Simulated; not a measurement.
Worked example: self-consistent single point of ZnS (P6_3mc, 4 atoms in the cell) in the unnamed code

Level of theory: PBEsol, default PAW files made with PBE (plane waves; the unnamed code).

Input as run:

Unnamed-code input:
```yaml
crystal:
  lattice:
    - [1.900450, -3.291676, 0.000000]
    - [1.900450, 3.291676, 0.000000]
    - [0.000000, 0.000000, 6.228700]
  atoms:
    - { symbol: Zn, position: [0.666667, 0.333333, 0.500000] }
    - { symbol: Zn, position: [0.333333, 0.666667, 0.000000] }
    - { symbol: S, position: [0.666667, 0.333333, 0.875000] }
    - { symbol: S, position: [0.333333, 0.666667, 0.375000] }
basis:
  ecutwfc: 420.0
kpoints:
  mp_grid: { grid: [8, 8, 4] }
hamiltonian:
  xc: pbesol
  pseudopotentials: { kind: paw }
scf:
  occupations: { method: fermi_dirac, width: 0.02 }
output:
  forces: true
  eigenvalues: true
  stress: true
```

Output, abridged:

```
WARN the atoms were moved onto the symmetric positions of the space group found under crystal.symmetry.tolerance 1.0e-5 (fractional …
WARN dft: RAYON_NUM_THREADS=1 ignored (pool sized by the plan → 1); use --threads N
Pseudopotentials: kind: paw
Pseudopotential: Zn, paw, valence charge 12
Pseudopotential: S, paw, valence charge 6
Crystal: 4 atoms, lattice volume = 77.929 Å³
Basis set: ecut = 420 eV, 1521 PW (Γ), exchange–correlation on 54×54×90 points (8 copies of the dense FFT grid, shifted against one another)
Bands: 22, of which v1, the nominal top of the filled ones, is band 18 counted from 1 (17 counted from 0)
Symmetry: 12 space group operations
Space group: P63mc (ITA 186), of the structure as read, at distance tolerance 4.3e-5 Å
k-points: 30 of 256 (time reversal used)
PAW frozen core: Zn, regenerated for the run's functional, and the local potential with it
PAW frozen core: S, regenerated for the run's functional, and the local potential with it
Initial density: superposition of atomic densities (neutral atoms: chi_scale 0, normalization atom), corrected by the library's trained network
Initial wavefunctions: pseudopotential atomic-orbital guess
Eigensolver: davidson
Functional: x = pbesol(κ = 0.804, μ = 0.12345679012345678), c = pbesol(β = 0.046)
SCF iter   1: F=—  HF=-8334.874754 eV  |F-HF|=—  |Δ(HF+E_count)|=         —  Δρ=5.37e-3  dr2=2.59e-2  ethr=1.77e-3  ⟨swp⟩=6.2  Hψ=3247  notcnv=0
all-band conjugate gradients solve this SCF's bands
preconditioner: auto → Resta (q_TF=auto, 2.399 Å⁻¹)
SCF iter   2: F=—  HF=-8334.868361 eV  |F-HF|=—  |Δ(HF+E_count)|=   6.39e-3  Δρ=2.01e-3  dr2=5.41e-3  ethr=7.21e-5  ⟨swp⟩=2.8  Hψ=1515  notcnv=0
SCF iter   3: F=—  HF=-8334.867371 eV  |F-HF|=—  |Δ(HF+E_count)|=   9.91e-4  Δρ=1.51e-3  dr2=1.18e-3  ethr=1.50e-5  ⟨swp⟩=2.0  Hψ=1275  notcnv=0
SCF iter   4: F=—  HF=-8334.866905 eV  |F-HF|=—  |Δ(HF+E_count)|=   4.66e-4  Δρ=3.86e-4  dr2=1.17e-4  ethr=3.29e-6  ⟨swp⟩=2.0  Hψ=1169  notcnv=0
SCF iter   5: F=—  HF=-8334.866960 eV  |F-HF|=—  |Δ(HF+E_count)|=   5.50e-5  Δρ=8.36e-5  dr2=8.55e-6  ethr=3.26e-7  ⟨swp⟩=3.0  Hψ=1269  notcnv=0
SCF iter   6: F=—  HF=-8334.866940 eV  |F-HF|=—  |Δ(HF+E_count)|=   1.97e-5  Δρ=3.89e-5  dr2=9.92e-7  ethr=2.37e-8  ⟨swp⟩=2.0  Hψ=1200  notcnv=0
SCF iter   7: F=-8334.866941 eV  HF=-8334.866941 eV  |F-HF|=6.47e-8  |Δ(HF+E_count)|=   1.14e-6  Δρ=6.99e-6  dr2=4.55e-8  ethr=2.78e-10  ⟨swp⟩=3.1  Hψ=2955  notcnv=0
SCF 1 converged in 7 iterations: F = -8334.866941 eV  dr2 = 4.55e-8
SCF converged after 7 iterations
Free energy (F): -8334.866941 eV
Harris-Foulkes:  -8334.866941 eV  (|F-HF|=6.47e-8)
Internal energy: -8334.866941 eV  (E = F + TS)
E sigma→0 (E₀):  -8334.866941 eV
Fermi energy:    6.924658 eV
--- Per-component energies (eV) ---
  E_band       = 9.740392
  E_kinetic    = 476.609630
  E_local      = -4073.278490  (includes V_loc(G=0)·N_el)
  E_nonlocal   = 1288.035102
  E_hartree    = 1700.541682
  E_xc         = -463.832883
  E_vxc        = -280.116869  (∫ρ·V_xc dr)
  E_paw        = -4750.455676  (= ΣΔE_a)
  E_vpaw       = -802.600102  (= ΣTr[D̂ρ^β])
  E_aug_tail   = -0.000739  (compensation charges beyond the density's cutoff)
  E_ewald      = -2514.204176
  E_core_change = 1.718608  (= ΣΔE_core)
  E_smearing   = -0.000000  (= −TS)
  E_closure    = 0.000000  (closes the sum)
  Σ components = -8334.866941   (vs F -8334.866941, Δ=0.00e0)
--- Forces (eV/Å), atoms counted from 1 ---
  atom   1  Zn     0.00000000     0.00000000     0.01658856
  atom   2  Zn     0.00000000    -0.00000000     0.01658856
  atom   3  S     -0.00000000     0.00000000    -0.01657858
  atom   4  S     -0.00000000    -0.00000000    -0.01657858
  max |Σ_I F_I| component: 1.99e-5 eV/Å
--- Stress (GPa, compression-positive) ---
       -1.005219      -0.000000       0.000000
        0.000000      -1.005219       0.000000
        0.000000       0.000000      -1.012788
  P = ⅓ Tr σ = -1.0077 GPa (-10.077 kbar)
  The stress holds the Pulay correction. Without it, at fixed plane waves, as pw.x and ABINIT print it: P = -1.0699 GPa
--- Band table (eV; the first three rows and the last of 30) ---
  k-point 0: bands = ["-7.3998", "-6.4263", "-0.5595", "-0.5495", "-0.5495", "-0.4670", "-0.4670", "-0.0945", "-0.0945", "-0.0135", "-0.0135", "0.1363", "0.4168", "4.9492", "4.9492", "5.7919", "5.8663", "5.8663", "7.9688", "8.8484", "12.0458", "12.0458"]
  k-point 1: bands = ["-7.2772", "-6.5934", "-0.5685", "-0.5414", "-0.5414", "-0.4833", "-0.4833", "-0.3370", "-0.0795", "-0.0795", "-0.0221", "-0.0221", "1.4048", "4.6625", "5.0732", "5.0732", "5.7202", "5.7202", "8.8862", "9.0033", "11.9988", "12.1403"]
  k-point 2: bands = ["-6.9571", "-6.9571", "-0.5435", "-0.5435", "-0.5163", "-0.5163", "-0.5163", "-0.5163", "-0.0477", "-0.0477", "-0.0477", "-0.0477", "2.9450", "2.9450", "5.3859", "5.3859", "5.3859", "5.3859", "9.3221", "9.3221", "12.5002", "12.5002"]
  k-point 29: bands = ["-6.1862", "-6.1862", "-0.4530", "-0.4530", "-0.3723", "-0.3723", "-0.1994", "-0.1994", "-0.0741", "-0.0741", "0.2605", "0.2605", "1.0252", "1.0252", "2.9024", "2.9024", "4.4660", "4.4660", "10.1846", "10.1846", "12.0596", "12.0596"]
```

The run converged in 7 iterations.

The starting cell has typed, rounded lattice constants, without a prior relaxation at this level. Its lattice was rescaled by up to half a per cent. The unnamed code's pressure includes its estimate of the finite-basis (Pulay) stress.
